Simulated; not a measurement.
Output of an unnamed-code run (abridged):

```
WARN dft: RAYON_NUM_THREADS=1 ignored (pool sized by the plan → 1); use --threads N
Pseudopotentials: kind: paw
Pseudopotential: Mg, paw, valence charge 10
Pseudopotential: Ti, paw, valence charge 12
Pseudopotential: Fe, paw, valence charge 16
Pseudopotential: O, paw, valence charge 6
Crystal: 17 atoms, lattice volume = 178.601 Å³
Basis set: ecut = 420.4159175005146 eV, 3505 PW (Γ), exchange–correlation on 72×80×108 points (8 copies of the dense FFT grid, shifted against one another)
Bands: 105, of which v1, the nominal top of the filled ones, is band 79 counted from 1 (78 counted from 0)
Symmetry: 1 space group operations
Space group: P1 (ITA 1), of the structure as read, at distance tolerance 5.6e-5 Å
Magnetic group: BNS 1.1 (UNI 1), of the structure as read, at distance tolerance 5.6e-5 Å
k-points: 31 of 60 (time reversal used)
PAW frozen core: Mg, regenerated for the run's functional, and the local potential with it
PAW frozen core: Ti, regenerated for the run's functional, and the local potential with it
PAW frozen core: Fe, regenerated for the run's functional, and the local potential with it
PAW frozen core: O, regenerated for the run's functional, and the local potential with it
Initial density: superposition of atomic densities (chi_scale 0.1, normalization cell, long waves kept (reshape's long-wave potential 0.11 eV rms))
Starting moments: Σ|m| = 16 μB on 4 of 17 sites
Initial wavefunctions: pseudopotential atomic-orbital guess
Eigensolver: davidson
Functional: x = pbesol(κ = 0.804, μ = 0.12345679012345678), c = pbesol(β = 0.046)
SCF iter   1: F=—  HF=-30271.481962 eV  |F-HF|=—  |Δ(HF+E_count)|=         —  Δρ=5.80e-2 (↑5.49e-2 ↓5.80e-2)  dr2=1.75e1  dr2_m=6.05e-1  M=15.852 μB ∫|m|=15.873 μB  β_m=0.30  ethr=3.10e-3  ⟨swp⟩=6.0  Hψ=20110  notcnv=0  defer=454
Mixer restart at iter 1: flushing history
all-band conjugate gradients solve this SCF's bands
preconditioner: auto → Kerker (q_TF=auto, 2.673 Å⁻¹)
spin=Collinear: Kerker preconditioning applied to the charge; magnetization (m = ρ↑ − ρ↓) channel mixes plain (no charge-response kernel on spin).
SCF iter   2: F=—  HF=-30271.154821 eV  |F-HF|=—  |Δ(HF+E_count)|=   3.27e-1  Δρ=3.34e-2 (↑3.34e-2 ↓2.66e-2)  dr2=3.88e0  dr2_m=5.63e-1  M=16.909 μB ∫|m|=16.912 μB  β_m=0.38  ethr=3.10e-3  ⟨swp⟩=2.5  Hψ=12628  notcnv=0  defer=873
   [... lines left out ...]
SCF iter  17: F=—  HF=-30271.154931 eV  |F-HF|=—  |Δ(HF+E_count)|=   8.44e-8  Δρ=8.10e-6 (↑3.61e-6 ↓8.10e-6)  dr2=2.59e-7  dr2_m=2.33e-8  M=17.857 μB ∫|m|=17.892 μB  β_m=0.96  ethr=3.95e-10  ⟨swp⟩=2.6  Hψ=10021  notcnv=0  defer=771
SCF iter  18: F=—  HF=-30271.154931 eV  |F-HF|=—  |Δ(HF+E_count)|=   1.35e-8  Δρ=4.19e-6 (↑3.66e-6 ↓4.19e-6)  dr2=1.35e-7  dr2_m=3.01e-9  M=17.857 μB ∫|m|=17.892 μB  β_m=0.85  ethr=1.64e-10  ⟨swp⟩=2.0  Hψ=11040  notcnv=0  defer=771
SCF iter  19: F=—  HF=-30271.154931 eV  |F-HF|=—  |Δ(HF+E_count)|=   6.37e-9  Δρ=2.00e-6 (↑1.20e-6 ↓2.00e-6)  dr2=2.08e-8  dr2_m=1.26e-9  M=17.857 μB ∫|m|=17.892 μB  β_m=0.81  ethr=8.54e-11  ⟨swp⟩=2.0  Hψ=11036  notcnv=0  defer=771
SCF iter  20: F=-30271.154931 eV  HF=-30271.154931 eV  |F-HF|=3.76e-8  |Δ(HF+E_count)|=   1.77e-9  Δρ=3.77e-6 (↑6.23e-7 ↓3.77e-6)  dr2=4.21e-8  dr2_m=4.73e-9  M=17.857 μB ∫|m|=17.892 μB  ethr=1.32e-11  ⟨swp⟩=9.4  Hψ=25929  notcnv=0
SCF 1 converged in 20 iterations: F = -30271.154931 eV  dr2 = 4.21e-8
WARN: an SCF from antiferromagnetic starting moments (0.00, 0.00, 0.00, 4.00, -4.00, -4.00, 4.00, 0.00, 0.00, 0.00, 0.00, 0.00, 0.00, 0.00, 0.00, 0.00, 0.00 …
SCF converged after 20 iterations
Magnetization: 17.8567 μB (87.9283 up, 70.0717 down)
Absolute magnetization: 17.8925 μB (∫|ρ↑−ρ↓|, with the PAW one-centre terms)
Spin contamination: 0.0830 ħ² per cell (⟨S²⟩ above its minimum at these occupations)
Per-site moments (μB) at R_I (Å): [(0.0027372777980156026, 0.8240764603397209), (0.029784858791677613, 0.7563561612490836), (0.07157468944906535, 0.7525856896595899), (3.486405424691669, 0.839819773613999), (3.46327917648554, 0.8282953209466949), [...]
Free energy (F): -30271.154931 eV
Harris-Foulkes:  -30271.154931 eV  (|F-HF|=3.76e-8)
Internal energy: -30271.146647 eV  (E = F + TS)
E sigma→0 (E₀):  -30271.150789 eV
Entropy (-TS):   -0.008284 eV (-0.487 meV/atom)
Fermi energy:    10.988556 eV
--- Per-component energies (eV) ---
  E_band       = -2001.737068
  E_kinetic    = 3724.549609
  E_local      = -17200.185910  (includes V_loc(G=0)·N_el)
  E_nonlocal   = 1507.610543
  E_hartree    = 6843.905469
  E_xc         = -1407.392384
  E_vxc        = -1805.538805  (∫ρ·V_xc dr)
  E_paw        = -9194.791658  (= ΣΔE_a)
  E_vpaw       = -1916.013195  (= ΣTr[D̂ρ^β])
  E_aug_tail   = 0.028175  (compensation charges beyond the density's cutoff)
  E_ewald      = -14546.277809
  E_core_change = 1.407317  (= ΣΔE_core)
  E_smearing   = -0.008284  (= −TS)
  E_closure    = 0.000000  (closes the sum)
   [... lines left out ...]
  max |Σ_I F_I| component: 3.27e-5 eV/Å
--- Stress (GPa, compression-positive) ---
        0.350141       0.329798      -0.852225
        0.329798      -0.213988       0.655649
       -0.852225       0.655652      -1.689692
  P = ⅓ Tr σ = -0.5178 GPa (-5.178 kbar)
  The stress holds the Pulay correction. Without it, at fixed plane waves, as pw.x and ABINIT print it: P = -1.2309 GPa
--- Band table (eV; the first three rows and the last of 62) ---
  k-point 0 ↑: bands = ["-79.2687", "-79.0740", "-78.8687", "-78.8454", "-63.1009", "-46.6422", "-46.4855", "-45.5095", "-45.4706", "-45.4497", "-45.4300", "-45.4211", "-45.2998", "-45.1587", "-45.0842", "-44.8823", "-44.8803", "-44.7518", [...]
  k-point 1 ↑: bands = ["-79.2687", "-79.0740", "-78.8687", "-78.8454", "-63.1009", "-46.6422", "-46.4855", "-45.5095", "-45.4706", "-45.4497", "-45.4300", "-45.4211", "-45.2998", "-45.1587", "-45.0842", "-44.8823", "-44.8803", "-44.7518", [...]
  k-point 2 ↑: bands = ["-79.2687", "-79.0740", "-78.8687", "-78.8454", "-63.1009", "-46.6423", "-46.4855", "-45.5095", "-45.4706", "-45.4496", "-45.4295", "-45.4216", "-45.2999", "-45.1587", "-45.0842", "-44.8823", "-44.8803", "-44.7517", [...]
  k-point 30 ↓: bands = ["-74.7821", "-74.6054", "-74.5775", "-74.5407", "-63.0988", "-46.5984", "-46.3816", "-41.0778", "-41.0402", "-40.9764", "-40.9723", "-40.9359", "-40.9329", "-40.8511", "-40.7947", "-40.7827", "-40.7688", "-40.7332", [...]
```

The structure:

```xyz
17
Lattice="5.0502 0.0000 0.0000 -2.4466 4.9672 0.0000 -0.0765 -2.8953 7.1196" Properties=species:S:1:pos:R:3 pbc="T T T"
Mg    -0.0276     2.0957     5.4997
Ti    -0.1003    -1.1989     3.6825
Ti    -2.3134     4.6870     0.2375
Fe    -0.0219    -0.4981     6.4164
Fe     2.4838     1.0048     4.2356
Fe     2.5947     0.7378     1.4045
Fe     0.0059     2.8351     2.2418
O     -1.4665     4.2022     1.7790
O      4.2019    -2.0360     5.1621
O      0.9579     4.1337     0.2285
O      3.3559    -0.4194     2.9588
O      1.4429    -1.8215     6.9143
O     -1.0268     2.5305     3.8219
O     -0.7140     1.4888     1.0318
O      1.7656     2.0883     2.5164
O     -1.6167     0.7550     6.0645
O      0.6549     0.2344     4.5413
```
Moments meant for the start (each program seeds them in its own way; μB, in the order of the atoms Mg Ti Ti Fe Fe Fe Fe O O O O O O O O O O): 0.0 0.0 0.0 4.0 4.0 4.0 4.0 0.0 0.0 0.0 0.0 0.0 0.0 0.0 0.0 0.0 0.0.

**Question.** What input produced this log?

**Answer.** Other spellings and defaults could give the same log, and not every line can be read from it. The input that was run (DFT, PBEsol, plane waves, default PAW files made with PBE):

Unnamed-code input:
```yaml
crystal:
  lattice:
    - [5.050241, 0.000000, 0.000000]
    - [-2.446559, 4.967249, 0.000000]
    - [-0.076517, -2.895257, 7.119604]
  atoms:
    - { symbol: Mg, position_ang: [-0.027583, 2.095687, 5.499681] }
    - { symbol: Ti, position_ang: [-0.100254, -1.198883, 3.682473] }
    - { symbol: Ti, position_ang: [-2.313388, 4.686974, 0.237510] }
    - { symbol: Fe, position_ang: [-0.021934, -0.498112, 6.416401], spin: 4.0 }
    - { symbol: Fe, position_ang: [2.483846, 1.004772, 4.235595], spin: 4.0 }
    - { symbol: Fe, position_ang: [2.594740, 0.737772, 1.404484], spin: 4.0 }
    - { symbol: Fe, position_ang: [0.005874, 2.835137, 2.241821], spin: 4.0 }
    - { symbol: O, position_ang: [-1.466491, 4.202157, 1.779047] }
    - { symbol: O, position_ang: [4.201915, -2.035952, 5.162140] }
    - { symbol: O, position_ang: [0.957906, 4.133674, 0.228468] }
    - { symbol: O, position_ang: [3.355927, -0.419379, 2.958765] }
    - { symbol: O, position_ang: [1.442915, -1.821466, 6.914346] }
    - { symbol: O, position_ang: [-1.026846, 2.530515, 3.821875] }
    - { symbol: O, position_ang: [-0.714025, 1.488787, 1.031773] }
    - { symbol: O, position_ang: [1.765562, 2.088284, 2.516353] }
    - { symbol: O, position_ang: [-1.616724, 0.754953, 6.064550] }
    - { symbol: O, position_ang: [0.654906, 0.234360, 4.541311] }
basis:
  ecutwfc: 30.9 Ry
kpoints:
  mp_grid:
    grid: [5, 4, 3]
hamiltonian:
  xc: pbesol
  pseudopotentials:
    kind: paw
magnetization:
  spin_polarized: true
scf:
  occupations:
    method: fermi_dirac
    width: 0.0015 Ry
output:
  forces: true
  eigenvalues: true
  stress: true
```

The starting cell comes from a database of computed structures (which also holds hypothetical and non-ambient phases and stackings), without a prior relaxation at this level. Its lattice was rescaled by a random factor within 2.5 % of one. The magnetic order is the one reached from the typed start; others were not searched systematically. This state is ferromagnetic. The program's warning about another magnetic order rests on an SCF from antiferromagnetic starting moments, so the state shown need not be the ground state. Forces in this geometry exceed 1 eV/Å. The unnamed code's pressure includes its estimate of the finite-basis (Pulay) stress. Without the estimate this run gives -1.23 GPa.

The unnamed code is an electronic-structure program.
